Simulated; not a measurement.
Pressure series in K

Start from K in the bcc (W type) structure (space group Im-3m, No. 229; a = 5.344 Å).

Cell and atoms are relaxed at each pressure.

Calculations: r2SCAN (plane waves to 500 eV, PAW, no spin-orbit coupling), earlier PAW set.

Notes on the quantities. enthalpy: H = E + PV relative to the base's energy.

| case | enthalpy | lattice parameter a |
|---|---|---|
| base | – | 5.344 Å |
| pressure 0.3 GPa | +0.14 eV/atom | 5.216 Å |
| pressure 0.7 GPa | +0.31 eV/atom | 5.083 Å |
| pressure 1.5 GPa | +0.62 eV/atom | 4.895 Å |
| pressure 3 GPa | +1.12 eV/atom | 4.667 Å |
| pressure 5 GPa | +1.72 eV/atom | ___ |
| pressure 7.5 GPa | +2.37 eV/atom | 4.300 Å |
| pressure 10 GPa | +2.97 eV/atom | 4.172 Å |

Q: Fill in the withheld entries from the trend.

A: 
- pressure 5 GPa, lattice parameter a: 4.470 Å

Load acts through the strain it causes; cell and atoms are relaxed under it. Whether these cells are dynamically stable was not tested. No other phases were tried under pressure.

The program is a code for electronic structure.
